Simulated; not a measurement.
The parent structure is TiB2 (space group P6/mmm, No. 191; a = 3.0320 Å, c = 3.2244 Å). Axes: x lies along a and z along c of the hexagonal cell.

The values are results of PBE (plane waves to 420 eV, PAW, without spin-orbit coupling), not measurements.

Base values:

```
Item                            Result
-----------------------------  -------
Pressure                       0.0 GPa
Shortest interatomic distance  1.751 Å
Band gap                          zero
```

Perturbation: tensor shear ε_yz = −0.99 % (engineering shear γ = -0.0198); the atoms relax in the strained cell.

Q: What does the calculation give for the pressure, energy relative to the base, shortest interatomic distance and band gap after the change?

A: The pressure (mean of the normal stresses, compression positive) stays essentially unchanged (0.0 GPa against 0.1 GPa); the energy rises by 2.7 meV/atom; the shortest interatomic distance stays 1.751 Å; the band gap stays zero.

Without a gap, meshes like the base's 18×18×14 leave anisotropic stresses uncertain by several tenths of a GPa, and small strain energies with them. No phonon test of stability was made. The final runs are not spin-polarised.

The program is a first-principles code.
